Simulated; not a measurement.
**Response to strain in GeS**

The reference is GeS in the GeS type structure (space group Pnma, No. 62; a = 10.661 Å, b = 3.681 Å, c = 4.356 Å; layered, stacked along the Cartesian x axis). Axes: x, y, z lie along a, b, c of the conventional cell.

Strains are applied to the cell and any free atomic positions relax.

Method: PBE-D3(BJ) (PAW; 420 eV plane waves; scalar-relativistic without spin-orbit coupling).

Candidates:
(a) uniaxial strain ε_yy = +0.51 %
(b) tensor shear ε_yz = −1.11 %
(c) isotropic strain −0.38 %

Before the change:

| Property | Value |
|---|---|
| Band gap | 1.24 eV |

Problem. Order them by band gap, lowest first.

Solution. (c) isotropic strain −0.38 % (1.18 eV), (b) tensor shear ε_yz = −1.11 % (1.23 eV), (a) uniaxial strain ε_yy = +0.51 % (1.29 eV)

Whether these cells are dynamically stable was not tested. The program warned that a D3 coordination switch lies within reach, so dispersion energies are less smooth here.
